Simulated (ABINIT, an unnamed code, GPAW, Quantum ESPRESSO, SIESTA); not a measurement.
**One structure in several programs: ZnS (P6_3mc, 8 atoms in the cell)**

Self-consistent single point.

```yaml
crystal:
  lattice:
    - [3.72173, 0.00000, 0.00000]
    - [-1.86086, 3.22311, 0.00000]
    - [0.00000, 0.00000, 12.16743]
  atoms:
    - { symbol: Zn, position: [0.66667, 0.33333, 0.74993] }
    - { symbol: Zn, position: [0.33333, 0.66667, 0.24993] }
    - { symbol: Zn, position: [0.00000, 0.00000, 0.50000] }
    - { symbol: Zn, position: [0.00000, 0.00000, 0.00000] }
    - { symbol: S, position: [0.66667, 0.33333, 0.93773] }
    - { symbol: S, position: [0.33333, 0.66667, 0.43773] }
    - { symbol: S, position: [0.00000, 0.00000, 0.68734] }
    - { symbol: S, position: [0.00000, 0.00000, 0.18734] }
```

Shared settings, as the unnamed code writes them: kpoints.mp_grid.grid = 4 4 1; scf.occupations.method = fermi_dirac; scf.occupations.width = 0.02 eV. Potentials and cutoffs stand in the table.

```
code                                                                                                                                model  pressure (GPa)  largest force (eV/Å)  gap on the mesh (eV)       cutoff
----------------  -----------------------------------------------------------------------------------------------------------------------  --------------  --------------------  --------------------  -----------
SIESTA            GGA PBE, numerical atomic orbitals DZP, PseudoDojo PBE standard norm-conserving potentials (rewritten from UPF to PSML)            7.97                 0.034                 3.046  grid 350 Ry
GPAW                                                                                         PBE, GPAW PAW datasets PBE (gpaw-data 1.0.1)            9.01                 0.046                 2.489       850 eV
ABINIT                                                                                                        PBE, PAW (JTH v2.0 PBE PAW)            8.76                 0.045                 2.483        30 Ha
unnamed                                                                                                            PBE, default PAW files            8.80                 0.046                 2.496      default
Quantum ESPRESSO                                                                           PBE, GBRV 1.5 ultrasoft (PBE) pseudopotentials            8.67                 0.046                 2.491        50 Ry
```

Size of the force on each atom (eV/Å): Sizes of forces hide their directions.

```
code                Zn1    Zn2    Zn3    Zn4     S5     S6     S7     S8
----------------  -----  -----  -----  -----  -----  -----  -----  -----
SIESTA            0.007  0.007  0.031  0.031  0.034  0.034  0.003  0.003
GPAW              0.030  0.030  0.046  0.046  0.036  0.036  0.040  0.040
ABINIT            0.027  0.027  0.045  0.045  0.036  0.036  0.037  0.037
unnamed           0.029  0.029  0.046  0.046  0.035  0.035  0.040  0.040
Quantum ESPRESSO  0.029  0.029  0.046  0.046  0.036  0.036  0.040  0.040
```

Gaps are read on the mesh. The forces aren't converged on this coarse mesh (4 4 1): on 8 8 3, SIESTA's largest force is 0.025 eV/Å instead of 0.034, and its forces on Zn3 and Zn4 fall from 0.031 to 0.009 eV/Å. The table compares programs at equal mesh and doesn't give the crystal's true forces.

The spread over the programs that give each value: pressure within 1.04 GPa; largest force within 0.012 eV/Å; gap on the mesh within 0.563 eV.

SIESTA uses small atom-centred bases, whose incompleteness enters pressures, forces and empty levels differently from a plane-wave cutoff. The unnamed code's pressure is given at a fixed set of plane waves, as the other plane-wave codes print theirs; with its correction for the finite basis it is 8.88 GPa. In the gap, SIESTA (by 0.557) lies more than 0.12 eV from the median of the plane-wave programs.

On the base mesh (8 8 3) the same programs gave: the unnamed code pressure 8.62 GPa, gap on the mesh 2.500 eV; Quantum ESPRESSO pressure 8.49 GPa, gap on the mesh 2.495 eV; ABINIT pressure 8.58 GPa, gap on the mesh 2.488 eV; GPAW pressure 8.83 GPa, gap on the mesh 2.493 eV; SIESTA pressure 7.81 GPa, gap on the mesh 3.051 eV.

The starting cell comes from a database of computed structures (which also holds hypothetical and non-ambient phases and stackings), without a prior relaxation at this level. Its lattice was rescaled by a random factor within 2.5 % of one.

Left out of this page: CP2K (on another mesh).

Keys are those of the unnamed code.
